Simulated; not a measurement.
The parent structure is SnS in the GeS type structure (space group Pnma, No. 62; layered, stacked along the Cartesian x axis).

```xyz
8
Lattice="11.1836 0.0000 0.0000 0.0000 3.9570 0.0000 0.0000 0.0000 4.4415" Properties=species:S:1:pos:R:3 pbc="T T T"
Sn     1.3271     0.9893     0.5698
Sn     4.2647     2.9678     2.7905
Sn     9.8565     2.9678     3.8717
Sn     6.9190     0.9893     1.6510
S      9.5063     0.9893     2.1541
S      7.2691     2.9678     4.3748
S      1.6773     2.9678     2.2874
S      3.9145     0.9893     0.0667
```

Computed with plane-wave PAW DFT at the r2SCAN+rVV10 level (unnamed code 500 eV), scalar-relativistic without spin-orbit coupling.

One change was made to it. Results:

The band gap becomes zero (base: 1.02 eV); the density rises by 1.358 g/cm³ to 6.45 g/cm³; the shortest interatomic distance decreases by 0.095 Å to 2.541 Å.

**Question.** Which of these changes matches the shifts?
(A) pressure 30 GPa
(B) pressure 15 GPa
(C) pressure 4.5 GPa
(D) pressure 0.9 GPa

**Answer.** B, pressure 15 GPa. For comparison, the density in the other runs: pressure 30 GPa gives 7.16 g/cm³; pressure 4.5 GPa gives 5.65 g/cm³; pressure 0.9 GPa gives 5.23 g/cm³.

A case with no gap was solved on a k-mesh chosen for an insulator, which is coarse for it. Load acts through the strain it causes; cell and atoms are relaxed under it. No phonon test of stability was made. Competing high-pressure phases were not computed. All final runs are without spin polarisation. Along this pressure series the structure jumps between pressure 15 GPa and pressure 22.5 GPa; cells beyond that are another form of it. The zero or small gap of SnS under pressure 15 GPa can change with the level of theory.
